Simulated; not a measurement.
Structure of amorphous Hf$_{18}$O$_{35}$ (periodic cell):

```yaml
crystal:
  lattice:
    - [8.75113, -0.05484, -0.24106]
    - [-0.05484, 8.61208, -0.07329]
    - [-0.24106, -0.07329, 8.53859]
  atoms:
    - { symbol: Hf, position: [0.66827, 0.58967, 0.33339] }
    - { symbol: Hf, position: [0.12114, 0.21778, 0.18780] }
    - { symbol: Hf, position: [0.39122, 0.86023, 0.21179] }
    - { symbol: Hf, position: [0.84439, 0.03140, 0.86871] }
    - { symbol: Hf, position: [0.48718, 0.50561, 0.70992] }
    - { symbol: Hf, position: [0.23893, 0.79601, 0.83586] }
    - { symbol: Hf, position: [0.15091, 0.93573, 0.46385] }
    - { symbol: Hf, position: [0.32221, 0.48599, 0.06712] }
    - { symbol: Hf, position: [0.58822, 0.88316, 0.59787] }
    - { symbol: Hf, position: [0.83697, 0.29220, 0.52718] }
    - { symbol: Hf, position: [0.49512, 0.14785, 0.95402] }
    - { symbol: Hf, position: [0.78607, 0.39729, 0.97417] }
    - { symbol: Hf, position: [0.88269, 0.63340, 0.67720] }
    - { symbol: Hf, position: [0.44192, 0.21947, 0.43221] }
    - { symbol: Hf, position: [0.18053, 0.23143, 0.71941] }
    - { symbol: Hf, position: [0.75641, 0.01576, 0.26604] }
    - { symbol: Hf, position: [0.97572, 0.74542, 0.09981] }
    - { symbol: Hf, position: [0.14741, 0.54439, 0.44819] }
    - { symbol: O, position: [0.94493, 0.14705, 0.68673] }
    - { symbol: O, position: [0.09336, 0.72602, 0.61598] }
    - { symbol: O, position: [0.88647, 0.53334, 0.44656] }
    - { symbol: O, position: [0.53373, 0.07257, 0.19325] }
    - { symbol: O, position: [0.47526, 0.62429, 0.18803] }
    - { symbol: O, position: [0.54302, 0.40664, 0.95886] }
    - { symbol: O, position: [0.79912, 0.56642, 0.14780] }
    - { symbol: O, position: [0.81129, 0.85342, 0.69479] }
    - { symbol: O, position: [0.62731, 0.37179, 0.40665] }
    - { symbol: O, position: [0.19193, 0.19177, 0.45939] }
    - { symbol: O, position: [0.91254, 0.19734, 0.31862] }
    - { symbol: O, position: [0.94594, 0.86204, 0.32861] }
    - { symbol: O, position: [0.03561, 0.89178, 0.92388] }
    - { symbol: O, position: [0.35230, 0.30163, 0.22698] }
    - { symbol: O, position: [0.42123, 0.25812, 0.69367] }
    - { symbol: O, position: [0.29389, 0.54202, 0.83473] }
    - { symbol: O, position: [0.35681, 0.46902, 0.50852] }
    - { symbol: O, position: [0.61066, 0.03081, 0.79572] }
    - { symbol: O, position: [0.95395, 0.23240, 0.00240] }
    - { symbol: O, position: [0.74154, 0.41519, 0.73150] }
    - { symbol: O, position: [0.93514, 0.58876, 0.90470] }
    - { symbol: O, position: [0.62592, 0.82799, 0.34890] }
    - { symbol: O, position: [0.24368, 0.74167, 0.36946] }
    - { symbol: O, position: [0.05190, 0.41281, 0.63347] }
    - { symbol: O, position: [0.39912, 0.97822, 0.45484] }
    - { symbol: O, position: [0.43484, 0.75216, 0.71103] }
    - { symbol: O, position: [0.11752, 0.46655, 0.21820] }
    - { symbol: O, position: [0.38778, 0.92695, 0.97819] }
    - { symbol: O, position: [0.79096, 0.89576, 0.06213] }
    - { symbol: O, position: [0.25177, 0.24984, 0.95765] }
    - { symbol: O, position: [0.19171, 0.99845, 0.21882] }
    - { symbol: O, position: [0.64605, 0.64100, 0.57710] }
    - { symbol: O, position: [0.21264, 0.70668, 0.06635] }
    - { symbol: O, position: [0.67744, 0.10175, 0.49174] }
    - { symbol: O, position: [0.21181, 0.99743, 0.69809] }
```

Methods: PBE, scalar-relativistic without spin-orbit coupling; r2SCAN, scalar-relativistic without spin-orbit coupling; HSE06, scalar-relativistic without spin-orbit coupling. Neutral PBE cell, which sets geometry, pressure and energy: sampling: a 2×2×2 Γ-centred mesh; Fermi-Dirac width 0.02 eV; no spin polarisation. The usual formal charges leave 2 electrons over, so the level spacing at the Fermi energy parts defect or band states and needn't be the band gap. Exact exchange is cut at the faces of this 9 Å cell, which leaves hybrid gaps a finite-size error.

The cell was made by melting and quenching with the CHGNet potential and then relaxed with DFT. O atoms were pushed apart under 1.9 Å during the dynamics, to hinder bonds among them. The hot cell started wider than the set density and was brought back towards it in steps. It is the lowest in DFT energy of 4 quenches. It is a model cell: composition and starting density were chosen by hand, and all elements were melted together. No dispersion term was used. A short ab initio anneal came between quench and relaxation. Its density started from a set value of 9.32 and ended at 9.74 g/cm³. The quench (nominally 120 K/ps over its main leg) was far faster than any real one, so the model tends to hold more defects than a real film. Values belong to this one cell and scatter from quench to quench. Volume and shape were free in the relaxation.

Q: Give the pressure, the energy against reference phases and the spacing of the highest filled and lowest empty levels.

A: 
```yaml
Pressure on a 2×2×2 Γ-centred mesh: 0.03 GPa
Largest force and stress component on that mesh (the relaxation ran on one k-point at (1/4, 1/4, 1/4)): 0.05 eV/Å and 0.1 GPa
Energy relative to HfO2 (P2_1/c) + hcp Hf (lowest mix at this level among the phases computed, not always the ambient ones): 0.143 eV/atom
Level spacing at the Fermi energy on a 2×2×2 Γ-centred mesh (PBE): 1.18 eV
Level spacing at the Fermi energy at the zone centre (PBE): 1.33 eV
Level spacing at the Fermi energy at the zone centre (r2SCAN): 1.56 eV
Level spacing at the Fermi energy at the zone centre (HSE06): 2.20 eV
Distance between the nearest levels spread over more than a fifth of the atoms or a third of the atoms of their main element (six at least) (PBE, zone centre): 1.33 eV
```

Q: At PBE and the zone centre, how localised are the states just below and above the Fermi level (participation number: the atoms over which a state spreads)?

A: The highest filled state is spread over 9.2 atoms' worth, largest on Hf11, with weights by element (charge in smoothed Voronoi cells) Hf 0.60, O 0.40. The lowest empty state is spread over 11.6 atoms' worth, largest on Hf12, with weights by element (charge in smoothed Voronoi cells) Hf 0.62, O 0.38.

Cut-offs for bonds: Hf-Hf 3.34 Å, Hf-O 2.66 Å, O-O 1.58 Å. Two cations that share two anions don't count as bonded, nor two that share one unless they lie closer than Hf-Hf 3.25 Å.

Added carriers, by PBE, scalar-relativistic without spin-orbit coupling on one k-point at (1/4, 1/4, 1/4). Charged cells keep the cell fixed and stand in a uniform background, with no image correction, at a width of 0.01 eV; where the count is odd the moment is locked at 1 μB, unless the neutral cell bore moments. Each starts from the undistorted neutral geometry alone. PBE's self-interaction favours spread-out carriers, so it can miss traps that a hybrid finds.

Q: What happens at PBE when the cell takes an extra electron and the atoms relax?

A: Relaxation lowers the charged cell by 0.21 eV. The largest moves are O36 0.08 Å, O22 0.07 Å, Hf16 0.07 Å, Hf11 0.06 Å. The level that holds the added charge spreads over 11.0 atoms' worth, most on Hf12 (weight 0.23): a partly localised carrier. No bond crosses its cut-off with a change of over 0.15 Å (metal-metal contacts aside). Made neutral again at that geometry, the cell lies +0.29 eV from the neutral start.

Q: What happens at PBE when the cell takes a hole and the atoms relax?

A: Relaxation lowers the charged cell by 0.62 eV. The largest moves are O37 0.16 Å, O22 0.16 Å, Hf16 0.15 Å, O47 0.13 Å. The level that was emptied spreads over 11.2 atoms' worth, most on Hf11 (weight 0.20): a partly localised carrier. No bond crosses its cut-off with a change of over 0.15 Å (metal-metal contacts aside). Made neutral again at that geometry, the cell lies +0.54 eV from the neutral start (a closed shell was imposed there, with levels 0.46 eV apart, so this is an upper bound).

A PBE run started with 1 μB on atoms that lack a bond or may hold spare charge lost its moments; other starts weren't tried.
